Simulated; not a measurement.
## Unnamed-code run on MgSe (R3m, 2 atoms in the cell): self-consistent single point

Method of the run: PBEsol, default PAW files made with PBE (plane waves; the unnamed code).

This input was run:

Unnamed-code input:
```yaml
# MgSe
crystal:
  lattice:
    - [0.000000, 2.954085, 2.954085]
    - [2.954085, 0.000000, 2.954085]
    - [2.954085, 2.954085, 0.000000]
  atoms:
    - { symbol: Mg, position: [0.004886, 0.004886, 0.004886] }
    - { symbol: Se, position: [0.250000, 0.250000, 0.250000] }
basis:
  ecutwfc: 420.0
kpoints:
  mp_grid:
    grid: [7, 7, 7]
hamiltonian:
  xc: pbesol
  pseudopotentials:
    kind: paw
scf:
  occupations:
    method: fermi_dirac
    width: 0.05
output:
  forces: true
  eigenvalues: true
  stress: true
```

Output, abridged:

```
WARN dft: RAYON_NUM_THREADS=1 ignored (pool sized by the plan → 1); use --threads N
Pseudopotentials: kind: paw
Pseudopotential: Mg, paw, valence charge 10
Pseudopotential: Se, paw, valence charge 16
Crystal: 2 atoms, lattice volume = 51.558 Å³
Basis set: ecut = 420 eV, 965 PW (Γ), exchange–correlation on 60×60×60 points (8 copies of the dense FFT grid, shifted against one another)
Bands: 17, of which v1, the nominal top of the filled ones, is band 13 counted from 1 (12 counted from 0)
Symmetry: 6 space group operations
Space group: R3m (ITA 160), of the structure as read, at distance tolerance 3.7e-5 Å
k-points: 44 of 343 (time reversal used)
PAW frozen core: Mg, regenerated for the run's functional, and the local potential with it
PAW frozen core: Se, regenerated for the run's functional, and the local potential with it
Initial density: superposition of atomic densities (neutral atoms: chi_scale 0, normalization atom), corrected by the library's trained network
Initial wavefunctions: pseudopotential atomic-orbital guess
Eigensolver: davidson
Functional: x = pbesol(κ = 0.804, μ = 0.12345679012345678), c = pbesol(β = 0.046)
SCF iter   1: F=—  HF=-7338.676247 eV  |F-HF|=—  |Δ(HF+E_count)|=         —  Δρ=2.08e-3  dr2=3.16e-3  ethr=1.77e-3  ⟨swp⟩=6.0  Hψ=3637  notcnv=0
all-band conjugate gradients solve this SCF's bands
preconditioner: auto → none
SCF iter   2: F=—  HF=-7338.674854 eV  |F-HF|=—  |Δ(HF+E_count)|=   1.39e-3  Δρ=9.16e-4  dr2=2.62e-4  ethr=1.22e-5  ⟨swp⟩=2.0  Hψ=1443  notcnv=0
SCF iter   3: F=—  HF=-7338.674852 eV  |F-HF|=—  |Δ(HF+E_count)|=   2.29e-6  Δρ=2.61e-4  dr2=2.38e-5  ethr=1.01e-6  ⟨swp⟩=2.0  Hψ=1144  notcnv=0
SCF iter   4: F=—  HF=-7338.674861 eV  |F-HF|=—  |Δ(HF+E_count)|=   8.84e-6  Δρ=6.91e-5  dr2=1.22e-6  ethr=9.14e-8  ⟨swp⟩=2.0  Hψ=893  notcnv=0
iter 5 did not close the SCF: its close was put off for the readings that it lacked (scf_convergence_deferred on its scf_iter line)
SCF iter   5: F=-7338.674861 eV  HF=-7338.674861 eV  |F-HF|=3.10e-8  |Δ(HF+E_count)|=   6.43e-7  Δρ=7.12e-6  dr2=2.87e-8  ethr=4.69e-9  ⟨swp⟩=2.6  Hψ=1130  notcnv=0
SCF iter   6: F=-7338.674861 eV  HF=-7338.674861 eV  |F-HF|=9.56e-10  |Δ(HF+E_count)|=   1.37e-8  Δρ=1.70e-6  dr2=7.86e-10  ethr=1.10e-10  ⟨swp⟩=2.0  Hψ=2772  notcnv=0
SCF 1 converged in 6 iterations: F = -7338.674861 eV  dr2 = 7.86e-10
SCF converged after 6 iterations
Free energy (F): -7338.674861 eV
Harris-Foulkes:  -7338.674861 eV  (|F-HF|=9.56e-10)
Internal energy: -7338.674861 eV  (E = F + TS)
E sigma→0 (E₀):  -7338.674861 eV
Fermi energy:    5.608287 eV
--- Per-component energies (eV) ---
  E_band       = -769.453492
  E_kinetic    = 196.043930
  E_local      = -4386.980269  (includes V_loc(G=0)·N_el)
  E_nonlocal   = -497.578696
  E_hartree    = 1931.550770
  E_xc         = -132.875733
  E_vxc        = -136.442624  (∫ρ·V_xc dr)
  E_paw        = -2148.380395  (= ΣΔE_a)
  E_vpaw       = 192.403334  (= ΣTr[D̂ρ^β])
  E_aug_tail   = -0.000596  (compensation charges beyond the density's cutoff)
  E_ewald      = -2301.521186
  E_core_change = 1.067313  (= ΣΔE_core)
  E_smearing   = -0.000000  (= −TS)
  E_closure    = 0.000000  (closes the sum)
  Σ components = -7338.674861   (vs F -7338.674861, Δ=0.00e0)
--- Forces (eV/Å), atoms counted from 1 ---
  atom   1  Mg    -0.16520930    -0.16520930    -0.16520930
  atom   2  Se     0.16521067     0.16521067     0.16521067
  max |Σ_I F_I| component: 1.37e-6 eV/Å
--- Stress (GPa, compression-positive) ---
        0.767858       0.595878       0.595878
        0.595878       0.767858       0.595878
        0.595878       0.595878       0.767858
  P = ⅓ Tr σ = 0.7679 GPa (7.679 kbar)
  The stress holds the Pulay correction. Without it, at fixed plane waves, as pw.x and ABINIT print it: P = 0.7595 GPa
--- Band table (eV; the first three rows and the last of 44) ---
  k-point 0: bands = ["-69.6897", "-41.3254", "-41.3228", "-41.3228", "-41.3183", "-41.3183", "-36.6337", "-36.6337", "-36.6292", "-7.4382", "4.1822", "4.2925", "4.2925", "6.8361", "11.3667", "11.3667", "11.3952"]
  k-point 1: bands = ["-69.6897", "-41.3254", "-41.3228", "-41.3228", "-41.3183", "-41.3183", "-36.6340", "-36.6338", "-36.6293", "-7.3394", "3.2930", "4.1178", "4.2138", "7.7537", "11.1780", "11.5609", "11.6207"]
  k-point 2: bands = ["-69.6897", "-41.3253", "-41.3228", "-41.3226", "-41.3183", "-41.3183", "-36.6348", "-36.6339", "-36.6295", "-7.0995", "1.9257", "3.9567", "4.0523", "8.4785", "11.4820", "11.5847", "11.6287"]
  k-point 43: bands = ["-69.6897", "-41.3250", "-41.3226", "-41.3226", "-41.3184", "-41.3184", "-36.6344", "-36.6341", "-36.6312", "-6.8009", "1.0608", "3.2888", "3.8029", "9.1723", "10.4043", "11.6705", "12.7558"]
```

The run converged in 6 iterations.

The starting cell comes from a database of computed structures (which also holds hypothetical and non-ambient phases and stackings), without a prior relaxation at this level. Its lattice was rescaled by up to half a per cent. One atom was moved a little off its site on purpose. The unnamed code's pressure includes its estimate of the finite-basis (Pulay) stress.
